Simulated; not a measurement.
Starting geometry of a relaxation of a model of amorphous Si23O52 on polar orthorhombic HfO2 (001), as a machine-learned potential (CHGNet) left it. It is a model cell: composition and starting density were chosen by hand.

```yaml
crystal:
  lattice:
    - [10.58774, 0.00000, 0.00000]
    - [0.00000, 10.13816, 0.00000]
    - [0.00000, 0.00000, 23.99161]
  atoms:
    - { symbol: Hf, position: [0.27509, 0.38411, 0.04538] }
    - { symbol: Hf, position: [0.02799, 0.21705, 0.02432] }
    - { symbol: Hf, position: [0.25226, 0.87977, 0.04938] }
    - { symbol: Hf, position: [0.01873, 0.61714, 0.04212] }
    - { symbol: Hf, position: [0.76684, 0.35579, 0.04688] }
    - { symbol: Hf, position: [0.50439, 0.11662, 0.04714] }
    - { symbol: Hf, position: [0.76457, 0.86030, 0.05148] }
    - { symbol: Hf, position: [0.51193, 0.63094, 0.03823] }
    - { symbol: Hf, position: [0.48388, 0.36415, 0.14721] }
    - { symbol: Hf, position: [0.22638, 0.13573, 0.15044] }
    - { symbol: Hf, position: [0.47938, 0.85911, 0.14946] }
    - { symbol: Hf, position: [0.22277, 0.62584, 0.14691] }
    - { symbol: Hf, position: [0.97796, 0.35964, 0.14706] }
    - { symbol: Hf, position: [0.73488, 0.13011, 0.14955] }
    - { symbol: Hf, position: [0.98410, 0.86140, 0.15231] }
    - { symbol: Hf, position: [0.72826, 0.62872, 0.15026] }
    - { symbol: Hf, position: [0.26975, 0.36552, 0.25288] }
    - { symbol: Hf, position: [0.01798, 0.12728, 0.25355] }
    - { symbol: Hf, position: [0.26709, 0.86203, 0.25359] }
    - { symbol: Hf, position: [0.01588, 0.62500, 0.25344] }
    - { symbol: Hf, position: [0.76639, 0.36133, 0.25496] }
    - { symbol: Hf, position: [0.51671, 0.12840, 0.25438] }
    - { symbol: Hf, position: [0.76510, 0.86298, 0.25646] }
    - { symbol: Hf, position: [0.51606, 0.62685, 0.25517] }
    - { symbol: Hf, position: [0.48455, 0.36219, 0.36116] }
    - { symbol: Hf, position: [0.23263, 0.12622, 0.35659] }
    - { symbol: Hf, position: [0.48018, 0.86405, 0.35995] }
    - { symbol: Hf, position: [0.23432, 0.62756, 0.36007] }
    - { symbol: Hf, position: [0.98786, 0.36330, 0.35760] }
    - { symbol: Hf, position: [0.73106, 0.12986, 0.36239] }
    - { symbol: Hf, position: [0.98851, 0.85673, 0.35964] }
    - { symbol: Hf, position: [0.73435, 0.62655, 0.35922] }
    - { symbol: Hf, position: [0.25875, 0.35510, 0.46276] }
    - { symbol: Hf, position: [0.01818, 0.12130, 0.45976] }
    - { symbol: Hf, position: [0.26267, 0.86545, 0.47027] }
    - { symbol: Hf, position: [0.02807, 0.61328, 0.47222] }
    - { symbol: Hf, position: [0.77524, 0.38531, 0.46489] }
    - { symbol: Hf, position: [0.50611, 0.12348, 0.46746] }
    - { symbol: Hf, position: [0.76739, 0.86895, 0.45380] }
    - { symbol: Hf, position: [0.50501, 0.62593, 0.46414] }
    - { symbol: O, position: [0.44473, 0.45309, 0.02712] }
    - { symbol: O, position: [0.10556, 0.02551, 0.01775] }
    - { symbol: O, position: [0.38708, 0.98698, 0.01549] }
    - { symbol: O, position: [0.19477, 0.55693, 0.03872] }
    - { symbol: O, position: [0.95672, 0.41443, 0.03754] }
    - { symbol: O, position: [0.66944, 0.01020, 0.01410] }
    - { symbol: O, position: [0.89568, 0.89921, 0.99388] }
    - { symbol: O, position: [0.71140, 0.46681, 0.98350] }
    - { symbol: O, position: [0.12880, 0.26817, 0.09486] }
    - { symbol: O, position: [0.37620, 0.22788, 0.09117] }
    - { symbol: O, position: [0.12093, 0.77094, 0.09875] }
    - { symbol: O, position: [0.37624, 0.73666, 0.08180] }
    - { symbol: O, position: [0.62940, 0.25951, 0.09422] }
    - { symbol: O, position: [0.87909, 0.21727, 0.09474] }
    - { symbol: O, position: [0.62012, 0.76818, 0.09947] }
    - { symbol: O, position: [0.87845, 0.71929, 0.09238] }
    - { symbol: O, position: [0.31347, 0.45611, 0.12945] }
    - { symbol: O, position: [0.06798, 0.02974, 0.13945] }
    - { symbol: O, position: [0.31179, 0.96301, 0.12452] }
    - { symbol: O, position: [0.05308, 0.53726, 0.12969] }
    - { symbol: O, position: [0.80494, 0.45600, 0.12225] }
    - { symbol: O, position: [0.56602, 0.02753, 0.12124] }
    - { symbol: O, position: [0.81608, 0.95675, 0.12366] }
    - { symbol: O, position: [0.56702, 0.53129, 0.11927] }
    - { symbol: O, position: [0.11619, 0.26939, 0.20133] }
    - { symbol: O, position: [0.36906, 0.22575, 0.20091] }
    - { symbol: O, position: [0.11690, 0.76605, 0.20485] }
    - { symbol: O, position: [0.36354, 0.72612, 0.19671] }
    - { symbol: O, position: [0.61812, 0.26528, 0.20199] }
    - { symbol: O, position: [0.86650, 0.22507, 0.20242] }
    - { symbol: O, position: [0.61385, 0.76425, 0.20413] }
    - { symbol: O, position: [0.86369, 0.72643, 0.20209] }
    - { symbol: O, position: [0.43837, 0.45886, 0.22634] }
    - { symbol: O, position: [0.19087, 0.03862, 0.23343] }
    - { symbol: O, position: [0.43611, 0.95807, 0.22679] }
    - { symbol: O, position: [0.18561, 0.53436, 0.22705] }
    - { symbol: O, position: [0.93129, 0.45696, 0.22731] }
    - { symbol: O, position: [0.68484, 0.03198, 0.22689] }
    - { symbol: O, position: [0.93231, 0.95631, 0.23219] }
    - { symbol: O, position: [0.68476, 0.53115, 0.22710] }
    - { symbol: O, position: [0.13482, 0.26509, 0.30695] }
    - { symbol: O, position: [0.38539, 0.22750, 0.30827] }
    - { symbol: O, position: [0.13656, 0.76599, 0.31096] }
    - { symbol: O, position: [0.38367, 0.72710, 0.30657] }
    - { symbol: O, position: [0.63363, 0.26522, 0.31076] }
    - { symbol: O, position: [0.88336, 0.22440, 0.31025] }
    - { symbol: O, position: [0.63292, 0.76352, 0.31066] }
    - { symbol: O, position: [0.88504, 0.72583, 0.30839] }
    - { symbol: O, position: [0.31900, 0.46165, 0.33002] }
    - { symbol: O, position: [0.06369, 0.03059, 0.33178] }
    - { symbol: O, position: [0.31871, 0.96007, 0.33067] }
    - { symbol: O, position: [0.06725, 0.52981, 0.32872] }
    - { symbol: O, position: [0.81729, 0.45950, 0.33211] }
    - { symbol: O, position: [0.56631, 0.03161, 0.33167] }
    - { symbol: O, position: [0.81032, 0.95570, 0.33642] }
    - { symbol: O, position: [0.56549, 0.52895, 0.33059] }
    - { symbol: O, position: [0.11882, 0.26555, 0.41270] }
    - { symbol: O, position: [0.36028, 0.22281, 0.41513] }
    - { symbol: O, position: [0.11471, 0.75592, 0.42085] }
    - { symbol: O, position: [0.36133, 0.73289, 0.41467] }
    - { symbol: O, position: [0.61270, 0.26884, 0.42185] }
    - { symbol: O, position: [0.86600, 0.22758, 0.42130] }
    - { symbol: O, position: [0.61186, 0.76528, 0.41884] }
    - { symbol: O, position: [0.86714, 0.71788, 0.41607] }
    - { symbol: O, position: [0.42082, 0.46589, 0.43495] }
    - { symbol: O, position: [0.17410, 0.01803, 0.43137] }
    - { symbol: O, position: [0.42809, 0.95801, 0.43599] }
    - { symbol: O, position: [0.17811, 0.51851, 0.42987] }
    - { symbol: O, position: [0.94252, 0.45942, 0.43353] }
    - { symbol: O, position: [0.67171, 0.03368, 0.43614] }
    - { symbol: O, position: [0.92818, 0.96091, 0.43003] }
    - { symbol: O, position: [0.67181, 0.52533, 0.43030] }
    - { symbol: Si, position: [0.61651, 0.98716, 0.85831] }
    - { symbol: Si, position: [0.61341, 0.35480, 0.69795] }
    - { symbol: Si, position: [0.18688, 0.17390, 0.77029] }
    - { symbol: Si, position: [0.06761, 0.97012, 0.84414] }
    - { symbol: Si, position: [0.66786, 0.20019, 0.57823] }
    - { symbol: Si, position: [0.43278, 0.49765, 0.81268] }
    - { symbol: Si, position: [0.47877, 0.21646, 0.79426] }
    - { symbol: Si, position: [0.23606, 0.11289, 0.56365] }
    - { symbol: Si, position: [0.27105, 0.59349, 0.56644] }
    - { symbol: Si, position: [0.70612, 0.12501, 0.96652] }
    - { symbol: Si, position: [0.74895, 0.64505, 0.55122] }
    - { symbol: Si, position: [0.54705, 0.70363, 0.90017] }
    - { symbol: Si, position: [0.15706, 0.47234, 0.77428] }
    - { symbol: Si, position: [0.01842, 0.94650, 0.56837] }
    - { symbol: Si, position: [0.79657, 0.98139, 0.64807] }
    - { symbol: Si, position: [0.03262, 0.73039, 0.77507] }
    - { symbol: Si, position: [0.65307, 0.73112, 0.65459] }
    - { symbol: Si, position: [0.41060, 0.31812, 0.58324] }
    - { symbol: Si, position: [0.03995, 0.91399, 0.97455] }
    - { symbol: Si, position: [0.48486, 0.65244, 0.71029] }
    - { symbol: Si, position: [0.76360, 0.60900, 0.96139] }
    - { symbol: Si, position: [0.21792, 0.66464, 0.68944] }
    - { symbol: Si, position: [0.83518, 0.93232, 0.77530] }
    - { symbol: O, position: [0.11536, 0.31849, 0.77989] }
    - { symbol: O, position: [0.85938, 0.55622, 0.52101] }
    - { symbol: O, position: [0.48666, 0.61996, 0.84737] }
    - { symbol: O, position: [0.34738, 0.72003, 0.72095] }
    - { symbol: O, position: [0.58559, 0.21916, 0.98166] }
    - { symbol: O, position: [0.14870, 0.53262, 0.53283] }
    - { symbol: O, position: [0.82832, 0.99998, 0.71409] }
    - { symbol: O, position: [0.09984, 0.74971, 0.71374] }
    - { symbol: O, position: [0.91753, 0.91052, 0.61797] }
    - { symbol: O, position: [0.88657, 0.77933, 0.77086] }
    - { symbol: O, position: [0.75889, 0.64565, 0.62039] }
    - { symbol: O, position: [0.57270, 0.23287, 0.73931] }
    - { symbol: O, position: [0.70664, 0.06197, 0.90416] }
    - { symbol: O, position: [0.74244, 0.30395, 0.53913] }
    - { symbol: O, position: [0.17342, 0.28996, 0.98643] }
    - { symbol: O, position: [0.08173, 0.83056, 0.52787] }
    - { symbol: O, position: [0.33894, 0.20416, 0.76758] }
    - { symbol: O, position: [0.12641, 0.78528, 0.99032] }
    - { symbol: O, position: [0.69107, 0.70419, 0.00806] }
    - { symbol: O, position: [0.32307, 0.01040, 0.52753] }
    - { symbol: O, position: [0.55376, 0.29436, 0.61439] }
    - { symbol: O, position: [0.19703, 0.50993, 0.70959] }
    - { symbol: O, position: [0.47905, 0.50831, 0.74415] }
    - { symbol: O, position: [0.60904, 0.59434, 0.53170] }
    - { symbol: O, position: [0.58677, 0.09671, 0.54211] }
    - { symbol: O, position: [0.47066, 0.68054, 0.95776] }
    - { symbol: O, position: [0.91359, 0.62525, 0.96984] }
    - { symbol: O, position: [0.04440, 0.57443, 0.79295] }
    - { symbol: O, position: [0.69945, 0.93816, 0.80547] }
    - { symbol: O, position: [0.62556, 0.71717, 0.72386] }
    - { symbol: O, position: [0.13398, 0.02854, 0.59942] }
    - { symbol: O, position: [0.48740, 0.35372, 0.83098] }
    - { symbol: O, position: [0.83708, 0.20285, 0.98530] }
    - { symbol: O, position: [0.35003, 0.68944, 0.52231] }
    - { symbol: O, position: [0.05506, 0.96651, 0.91108] }
    - { symbol: O, position: [0.51202, 0.66071, 0.64234] }
    - { symbol: O, position: [0.75643, 0.12850, 0.62489] }
    - { symbol: O, position: [0.16553, 0.21538, 0.51788] }
    - { symbol: O, position: [0.94575, 0.05867, 0.53037] }
    - { symbol: O, position: [0.22753, 0.67421, 0.62233] }
    - { symbol: O, position: [0.51428, 0.09378, 0.83379] }
    - { symbol: O, position: [0.76360, 0.79798, 0.52882] }
    - { symbol: O, position: [0.27957, 0.49964, 0.81434] }
    - { symbol: O, position: [0.93496, 0.01387, 0.81436] }
    - { symbol: O, position: [0.41945, 0.28922, 0.51623] }
    - { symbol: O, position: [0.54239, 0.86106, 0.88378] }
    - { symbol: O, position: [0.31618, 0.20520, 0.60810] }
    - { symbol: O, position: [0.10652, 0.82309, 0.82073] }
    - { symbol: O, position: [0.67150, 0.88693, 0.64092] }
    - { symbol: O, position: [0.17179, 0.08214, 0.82689] }
    - { symbol: O, position: [0.35733, 0.46734, 0.58940] }
    - { symbol: O, position: [0.69634, 0.65366, 0.90272] }
```

All values below come from PBE, scalar-relativistic without spin-orbit coupling (plane waves to 420 eV, PAW). Sampling: the zone centre alone; Fermi-Dirac width 0.05 eV; no spin polarisation. The cell may change along c alone.

Cut-offs for bonds: Hf-Hf 3.34 Å, Hf-O 2.70 Å, Hf-Si 2.89 Å, O-O 1.58 Å, O-Si 1.94 Å, Si-Si 2.60 Å. Two cations that share two anions don't count as bonded, nor two that share one unless they lie closer than Hf-Hf 3.25 Å, Hf-Si 2.81 Å, Si-Si 2.38 Å.

**Question.** What does the relaxation do?

**Answer.** The energy falls by 8 meV/atom in 18 steps, and the largest force component goes from 1.69 to 0.026 eV/Å. The run converged. The volume changes by -0.1 %, to 2573.9 Å³ (the energy change holds a step of up to some meV/atom where a fresh plane-wave basis is taken at the new cell). Stress components of up to 0.7 GPa stay. Mean coordination at one set of cut-offs (metal atoms count anions alone where O, N, F or Cl are present; crystal and film together): Hf 6.70 to 6.78, O 2.87 to 2.90, Si 3.83 to 3.83. A later run seeded with moments lost them.

**Question.** Which 6 atoms move most, and how (Å, apart from the cell's own change and a common shift)?

**Answer.** 
```
atom      dx    dy     dz
-----  -----  ----  -----
O48    -0.16  0.43   0.50
Si114   0.23  0.09   0.53
O154   -0.07  0.43  -0.31
O147    0.12  0.06   0.36
O141   -0.15  0.31   0.14
O140    0.23  0.22   0.09
```
